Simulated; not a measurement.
Model: Si(100) 2x1 dimer surface, one row of 4 dimers, 5 layers, bottom layer H-capped and fixed, every top atom capped by H; cell 7.7 x 15.3 Å; two neighbouring H replaced by OH; about 5 Å thick over the host's atoms, 24 atoms held; the lower dihydride is canted and the layers over it are shifted sideways by a few tenths of an Å, alike in all states. The numbers are results of PBE-D3(BJ) (plane waves to 420 eV, PAW), not measurements. Sampling: 2x1x1 k points. The slab states are spin-polarised. Slab thickness, cell and mesh are as stated and are not converged limits. All energies are electronic energies at 0 K, without vibrations. Each state was relaxed from one prepared geometry.

One H2O a cell is brought to the surface left by an earlier step (the surface fragment of BH3 exchanges a second ligand with a neighbouring O-H group), after H2 has left. In this one-row cell the B atom bridges two O across the trench between dimer rows, so that it links a dimer to its own periodic image and stretches that dimer's Si-Si bond. Relaxed result near the molecule:

```csv
atom,x (Å),y (Å),z (Å)
Si(1),9.359,4.464,7.573
H(30),8.846,4.416,8.993
H(31),4.597,4.435,9.016
Si(32),9.097,8.322,7.711
Si(34),4.340,8.321,7.706
O(62),5.501,8.360,8.900
O(64),7.948,8.336,8.923
B(a0),6.716,8.328,9.544
H(a1),6.709,8.442,10.743
O(c0),6.685,5.743,10.065
H(c1),7.479,5.318,9.691
H(c2),6.935,5.957,10.978
```

Question: What is the adsorption energy against the free H2O and the slab before, and how much of it is dispersion?

Answer: -0.21 eV (negative: bound); the D3 term gives -0.14 eV of it. Its closest contacts to the rest of the cell: H(c1)...H(30) 1.78 Å, H(c2)...H(a1) 2.51 Å, O(c0)...B(a0) 2.64 Å.

Here BH3 is the monomer.
